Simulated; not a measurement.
## Pulling apart zinc-blende InAs on a (110) plane

A periodic column of 12 atoms of zinc-blende InAs on a (110) plane, 13.1 Å high with a cross-section of 27.06 Å², is opened rigidly by δ between two planes (AsIn and AsIn) that lie 2.19 Å apart in the crystal; no atom relaxes. E is the energy per area over the closed crystal. It reaches 1.57 J/m² at δ = 3.5 Å and 1.593 J/m² at 7 Å, which is taken as W, the work of separation into unrelaxed faces. Rose's binding relation, made for metals, has E = W·[1 - (1 + t)·exp(-t)] with t = δ/λ, so each row gives a t, and t should be a line through zero in δ. At large t a small error in W moves t much: 1 % in W is about 0.05 at t = 3. Method: PBE (plane waves to 420 eV, PAW). All rows share a 6×5×2 k mesh and Fermi-Dirac smearing of 0.05 eV (energies taken to zero smearing), without spin polarisation or spin-orbit coupling.

```csv
δ (Å),t,E (J/m²)
0.30,0.49,0.141
0.45,0.75,0.277
0.60,1.01,0.429
0.80,1.37,0.635
1.00,1.74,0.828
1.70,?,?
```

Question: Using a straight line, estimate the missing t at δ = 1.70 from the other rows, showing the fit.

Answer: With u = δ - 0.63, the rows have u = -0.33000, -0.18000, -0.03000, 0.17000, 0.37000. Means: u 0, t 1.072. About the means, the sum of products is 0.54970 and the sum of squares of u is 0.30800; the slope is their ratio. Least squares gives t = 1.072 + 1.785·u. Residuals (row less fit): 0.007, -0.001, -0.008, -0.005, 0.008; standard error 0.008 (degrees of freedom: 3). The slope gives λ = 0.56 Å, and the line's value at δ = 0 is -0.05, where the relation has zero. The relation's largest opening stress is W/(e·λ) = 1.593/(2.718 × 0.56) × 10 = 10 GPa; the steepest step between computed openings has 10 GPa. At the withheld row, u = 1.07000, so t = 1.072 + 1.785 × 1.07000 = 2.982. The calculation gives 3.10, 0.118 above the prediction (4.5 % of the range of t in the table). The row lies outside the fitted rows, so this is an extrapolation.

 Openings of 0.15, 1.3, 2.2 and 2.8 Å were run too and aren't shown. Only series are tabulated where E rises all the way to W of 0.6 J/m² or more and the shown t lie near a line through zero, so the table doesn't show how often the relation holds.

In energy, the predicted t means E = 1.593 × [1 - (1 + 2.98)·exp(-2.98)] = 1.27 J/m², against 1.30 J/m² from the run.

Each row is one calculation, so residuals can be the form's limits or numerical noise.
